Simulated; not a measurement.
# A computed series for MgTe: response to strain

Take MgTe in the zinc blende structure (space group F-43m, No. 216) as the base.

```
CELL_PARAMETERS angstrom
      0.00000     3.25469     3.25469
      3.25469     0.00000     3.25469
      3.25469     3.25469     0.00000
ATOMIC_POSITIONS crystal
  Mg 0.00000 0.00000 0.00000
  Te 0.25000 0.25000 0.25000
```

Cartesian axes are those of the cell as printed.

Strains are applied to the cell and any free atomic positions relax; under biaxial strain the out-of-plane vector relaxes too.

Level of theory: plane-wave PAW DFT at the PBE level (unnamed code 420 eV), no spin-orbit coupling.

Notes on the quantities. in-plane stress: mean in-plane stress (compression positive).

| variant | in-plane stress | out-of-plane strain |
|---|---|---|
| biaxial strain −2.08 %, plane normal [111], relaxed out of plane | +1.3 GPa | +1.62 % |
| biaxial strain −1.25 %, plane normal [111], relaxed out of plane | +0.8 GPa | +0.97 % |
| biaxial strain −0.83 %, plane normal [111], relaxed out of plane | +0.5 GPa | +0.63 % |
| biaxial strain +0.42 %, plane normal [111], relaxed out of plane | -0.3 GPa | -0.33 % |
| biaxial strain +0.83 %, plane normal [111], relaxed out of plane | -0.5 GPa | -0.65 % |
| biaxial strain +1.25 %, plane normal [111], relaxed out of plane | -0.8 GPa | -0.98 % |
| biaxial strain +1.67 %, plane normal [111], relaxed out of plane | -1.0 GPa | -1.30 % |
| biaxial strain +2.08 %, plane normal [111], relaxed out of plane | … | … |
| biaxial strain +2.50 %, plane normal [111], relaxed out of plane | -1.5 GPa | -1.92 % |

**Question.** Complete the table.

**Answer.** 
- biaxial strain +2.08 %, plane normal [111], relaxed out of plane, in-plane stress: -1.2 GPa
- biaxial strain +2.08 %, plane normal [111], relaxed out of plane, out-of-plane strain: -1.61 %

Whether these cells are dynamically stable was not tested.
